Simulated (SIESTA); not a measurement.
A self-consistent single point of Mg in the double-hcp stacking (P6_3/mmc, 4 atoms in the cell; ambient Mg is plain hcp) with SIESTA.

Computed with GGA PBE, numerical atomic orbitals DZP, PseudoDojo PBE standard norm-conserving potentials (rewritten from UPF to PSML) run with SIESTA.

The change in words: lattice scaled by 0.98. Reference geometry:
```yaml
crystal:
  lattice:
    - [3.15713, 0.00000, 0.00000]
    - [-1.57857, 2.73416, 0.00000]
    - [0.00000, 0.00000, 10.25488]
  atoms:
    - { symbol: Mg, position: [0.00000, 0.00000, 0.00000] }
    - { symbol: Mg, position: [0.00000, 0.00000, 0.50000] }
    - { symbol: Mg, position: [0.33333, 0.66667, 0.25000] }
    - { symbol: Mg, position: [0.66667, 0.33333, 0.75000] }
```

Reference input (self-consistent single point, DFT, GGA PBE, numerical atomic orbitals DZP, PseudoDojo PBE standard norm-conserving potentials (rewritten from UPF to PSML)): XC.functional = GGA; XC.authors = PBE; potentials = PseudoDojo PBE standard; PAO.BasisSize = DZP; PAO.EnergyShift = 0.005 Ry; MeshCutoff = 300 Ry; kgrid.MonkhorstPack = 8 8 3; OccupationFunction = MP; OccupationMPOrder = 0; ElectronicTemperature = 136 meV; MaxSCFIterations = 150; SCF.Mixer.Method = Pulay. This run's input differs from it in these lines:

```diff
@@ -11,5 +11,5 @@
 %block LatticeVectors
-     3.157134000    0.000000000    0.000000000
-    -1.578567000    2.734157000    0.000000000
-     0.000000000    0.000000000   10.254883000
+     3.093991000    0.000000000    0.000000000
+    -1.546996000    2.679474000    0.000000000
+     0.000000000    0.000000000   10.049785000
 %endblock LatticeVectors
```

The program printed (abridged):

```
        iscf     Eharris(eV)        E_KS(eV)     FreeEng(eV)     dDmax    Ef(eV) dHmax(eV)
   scf:    1    -6447.102592    -6462.225102    -6462.241999  1.195408 -3.129063  2.665173
   scf:    2    -6462.282746    -6462.254137    -6462.270373  0.016554 -3.151817  2.064023
   scf:    3    -6462.336067    -6462.297430    -6462.311392  0.054032 -3.233010  0.013711
   scf:    4    -6462.297431    -6462.297431    -6462.311386  0.000987 -3.237127  0.029103
   scf:    5    -6462.297365    -6462.297398    -6462.311395  0.000939 -3.236364  0.005210
   scf:    6    -6462.297412    -6462.297405    -6462.311395  0.000147 -3.236526  0.000868
   scf:    7    -6462.297403    -6462.297404    -6462.311395  0.000024 -3.236506  0.000026
mix: Pulay -- inversion failed, > SVD [rank/size] 3 / 6
   scf:    8    -6462.297404    -6462.297404    -6462.311395  0.000001 -3.236505  0.000017
SCF Convergence by DM+H criterion
max |DM_out - DM_in|         :     0.0000012875
max |H_out - H_in|      (eV) :     0.0000171363
SCF cycle converged after 8 iterations

Using DM_out to compute the final energy and forces

siesta: E_KS(eV) =            -6462.2974

siesta: E_KS - E_eggbox =     -6462.2974

siesta: Atomic forces (eV/Ang):
     1   -0.000000    0.000000   -0.000000
     2   -0.000000    0.000000    0.000000
     3    0.000133   -0.000076   -0.000000
     4   -0.000133    0.000076    0.000000
   Tot   -0.000000    0.000000   -0.000000
   Max    0.000133
   Res    0.000062    sqrt( Sum f_i^2 / 3N )
   Max    0.000133    constrained

Stress tensor Voigt[x,y,z,yz,xz,xy] (kbar):      -89.15      -88.32      -84.56        0.00        0.00        0.71
(Free)E + p*V (eV/cell)    -6457.7694
   [... lines left out ...]
siesta: FreeEng =     -6462.311395
   [... lines left out ...]
siesta:    -0.055641    0.000446    0.000000
siesta:     0.000446   -0.055126    0.000000
siesta:     0.000000    0.000000   -0.052779

siesta: Cell volume =         83.315415 Ang**3

siesta: Pressure (static):
siesta:                Solid            Molecule  Units
siesta:           0.00059375          0.00059376  Ry/Bohr**3
siesta:           0.05451563          0.05451672  eV/Ang**3
siesta:          87.34366676         87.34541792  kBar
```

The run converged in 8 iterations. Against the reference run the free energy goes up by 55.5 meV/atom and the pressure goes from 5.18 to 8.73 GPa.

The starting cell comes from a database of computed structures (which also holds hypothetical and non-ambient phases and stackings), without a prior relaxation at this level. Its lattice was rescaled by a random factor within 2.5 % of one. For this run, on top of that: lattice scaled by 0.98. The small DZP basis, which has no d functions here, makes the pressures and the energy cost of compression much too high for Mg: a large part of both comes from the basis, not from the squeezed metal. With a pressure of about 9 GPa the cell is away from its equilibrium volume at this level.
